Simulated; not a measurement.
## Response to strain in Pd

The reference is Pd in the fcc (Cu type) structure (space group Fm-3m, No. 225; a = 3.945 Å; relaxed with 0.1 eV smearing). Axes: x, y, z lie along the cube axes.

Strains are applied to the cell and any free atomic positions relax; under biaxial strain the out-of-plane vector relaxes too.

Method: PBE, no spin-orbit coupling.

Notes on the quantities. energy relative to the base: free energy F.

```csv
"biaxial strain, plane normal [001], relaxed out of plane (%)",energy relative to the base (meV/atom)
0,0.0
0.5,0.3
1,1.2
1.5,2.6
2,?
2.5,6.6
3,9.2
```

Question: Fit ΔE = Aε² + Bε³ (ε in %) to the rows shown and predict the withheld row.

Answer: Least squares on the printed values gives A = 1.27 and B = -0.083 meV/atom (largest residual 0.0 meV/atom); this predicts 4.4 meV/atom, and the run gives 4.4 meV/atom, in agreement.

No phonon test of stability was made. All final runs are without spin polarisation.
